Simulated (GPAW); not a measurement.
## Input and output of a self-consistent single point for K₂Te (Fm-3m, 3 atoms in the cell) (GPAW)

Method: PBEsol, GPAW PAW datasets PBEsol (made by gpaw-setup) (plane waves; GPAW).

Input:

```python
from ase import Atoms
from ase.units import GPa
from gpaw import GPAW, PW, FermiDirac

atoms = Atoms(['Te', 'K', 'K'],
              cell=[[0.000000, 4.116500, 4.116500],
                    [4.116500, 0.000000, 4.116500],
                    [4.116500, 4.116500, 0.000000]],
              positions=[[0.000000, 0.000000, 0.000000],
                         [2.058250, 2.058250, 2.058250],
                         [6.174750, 6.174750, 6.174750]],
              pbc=True)

calc = GPAW(mode=PW(600),
            xc='PBEsol',
            kpts=(5, 5, 5),
            occupations=FermiDirac(0.05),
            nbands=-9,
            convergence={'density': 1e-05, 'energy': 1e-05},
            symmetry={'symmorphic': False, 'tolerance': 0.0005},
            maxiter=100)

atoms.calc = calc

energy = atoms.get_potential_energy()
print('Energy (eV):', round(energy, 6))
forces = atoms.get_forces()
print('Forces (eV/Ang):')
print(forces.round(5))
stress = atoms.get_stress()
print('Stress (GPa, Voigt):', (stress / GPa).round(4))
```

Log, with long lists cut:

```
Input parameters:
  convergence: {density: 1e-05,
                energy: 1e-05}
  kpts: [5 5 5]
  maxiter: 100
  mode: {ecut: 600.0,
         name: pw}
  nbands: -9
  occupations: {fixmagmom: False,
                name: fermi-dirac,
                width: 0.05}
  symmetry: {symmorphic: False,
             tolerance: 0.0005}
  xc: PBEsol

species:
  Te:
    name: Tellurium
    Z: 52.0
    valence: 6
    core: 46
    charge: 0.0
    file: Te.PBEsol.gz

    # Using partial waves for Te as LCAO basis

  K:
    name: Potassium
    Z: 19.0
    valence: 9
    core: 10
    charge: 0.0
    file: K.PBEsol.gz

    # Using partial waves for K as LCAO basis

Reference energy: -217432.759696  # eV

Spin-paired calculation

Convergence criteria:
 Maximum [total energy] change in last 3 cyles: 1e-05 eV / valence electron
 Maximum integral of absolute [dens]ity change: 1e-05 electrons / valence electron
 Maximum integral of absolute [eigenst]ate change: 4e-08 eV^2 / valence electron
 Maximum number of scf [iter]ations: 100

Symmetries present (total): 48
Symmetries with fractional translations: 0
125 k-points: 5 x 5 x 5 Monkhorst-Pack grid
10 k-points in the irreducible part of the Brillouin zone
       k-points in crystal coordinates                weights
   0:     0.00000000    0.00000000    0.00000000          1/125
   1:     0.20000000    0.20000000    0.00000000          6/125
   2:     0.20000000    0.20000000    0.20000000          8/125
   [... 7 lines left out ...]

Wave functions: Plane wave expansion
  Cutoff energy: 600.000 eV
  Number of coefficients (min, max): 4638, 4675
  Pulay-stress correction: 0.000000 eV/Ang^3 (de/decut=0.000000)

Occupation numbers: Fermi-Dirac:
  width: 0.0500  # eV

Eigensolver

Densities:
  Coarse grid: 35*35*35 grid
  Fine grid: 70*70*70 grid
  Total Charge: 0.000000

Density mixing:
  Method: separate
  Backend: pulay
  Linear mixing parameter: 0.05
  old densities: 5
  Damping of long wavelength oscillations: 50

Hamiltonian:
  XC and Coulomb potentials evaluated on a 70*70*70 grid
  External potential:
    NoExternalPotential

XC parameters: PBEsol with 2 nearest neighbor stencil

Number of atoms: 3
Number of atomic orbitals: 14
Number of bands in calculation: 21
Number of valence electrons: 24
Bands to converge: occupied

Density initialized from atomic densities
  14 bands from LCAO basis set
  7 bands from random numbers

Atomic positions and initial magnetic moments

Positions:
   0 Te     0.000000    0.000000    0.000000    ( 0.0000,  0.0000,  0.0000)
   1 K      2.058250    2.058250    2.058250    ( 0.0000,  0.0000,  0.0000)
   2 K      6.174750    6.174750    6.174750    ( 0.0000,  0.0000,  0.0000)

Unit cell:
           periodic     x           y           z      points  spacing
  1. axis:    yes    0.000000    4.116500    4.116500    35     0.1358
  2. axis:    yes    4.116500    0.000000    4.116500    35     0.1358
  3. axis:    yes    4.116500    4.116500    0.000000    35     0.1358

  Lengths:   5.821610   5.821610   5.821610
  Angles:   60.000000  60.000000  60.000000

Effective grid spacing dv^(1/3) = 0.1482

     iter     time        total  log10-change:
                         energy   eigst   dens
iter:   1 --:--:--    -9.798551
iter:   2 --:--:--    -9.694982   -1.77  -1.17
iter:   3 --:--:--    -9.220209   -1.85  -1.21
iter:   4 --:--:--    -9.206885   -3.03  -1.43
iter:   5 --:--:--    -9.202141   -2.51  -1.47
iter:   6 --:--:--    -9.197485   -3.22  -2.10
iter:   7 --:--:--    -9.195689   -3.53  -2.32
iter:   8 --:--:--    -9.195844   -4.92  -2.60
iter:   9 --:--:--    -9.196132   -4.46  -3.11
iter:  10 --:--:--    -9.195897   -4.76  -2.99
iter:  11 --:--:--    -9.195897c  -6.31  -3.99
iter:  12 --:--:--    -9.195897c  -7.69c -4.11
iter:  13 --:--:--    -9.195899c  -7.61c -4.17
iter:  14 --:--:--    -9.195899c  -7.86c -4.52
iter:  15 --:--:--    -9.195899c  -8.86c -5.00
iter:  16 --:--:--    -9.195899c  -9.60c -5.11c

Converged after 16 iterations.

Dipole moment: (0.000000, 0.000000, 0.000000) |e|*Ang

Energy contributions relative to reference atoms: (reference = -217432.759696)

Kinetic:         +1.506271
Potential:       -0.155971
External:        +0.000000
XC:              -9.353083
Entropy (-ST):   -0.000000
Local:           -1.193116
SIC:             +0.000000
--------------------------
Free energy:     -9.195899
Extrapolated:    -9.195899

Showing only first 2 kpts
 Kpt  Band  Eigenvalues  Occupancy
  0    10      0.72462    2.00000
  0    11      0.72462    2.00000
  0    12      2.82587    0.00000
  0    13      5.71730    0.00000

  1    10      0.72985    2.00000
  1    11      0.72985    2.00000
  1    12      3.73082    0.00000
  1    13      5.29082    0.00000

Fermi level: 1.91314

Gap: 2.060 eV
Transition (v -> c):
  (s=0, k=5, n=11, [0.40, 0.40, -0.40]) -> (s=0, k=0, n=12, [0.00, 0.00, 0.00])
Direct/indirect transitions are different
Direct gap: 2.101 eV
Transition at: (s=0, k=0, n=11, [0.00, 0.00, 0.00])
Energy (eV): -9.195899

Forces in eV/Ang:
  0 Te    0.00000   -0.00000    0.00000
  1 K     0.00000   -0.00000    0.00000
  2 K     0.00000    0.00000    0.00000

Stress tensor:
     0.004275     0.000000    -0.000000
     0.000000     0.004275    -0.000000
    -0.000000    -0.000000     0.004275
Stress (GPa, Voigt): [ 0.6849  0.6849  0.6849 -0.     -0.      0.    ]
```

The run converged in 16 iterations. GPAW prints stress with tension positive.

The starting cell comes from a database of published, mostly measured structures (it also holds non-ambient and calculated ones), without a prior relaxation at this level. Spin-orbit coupling is off. The log's line on a gap gives a spacing of levels on this mesh, which the program prints for metals too.

Cost on one core of a shared machine: roughly 30 s.
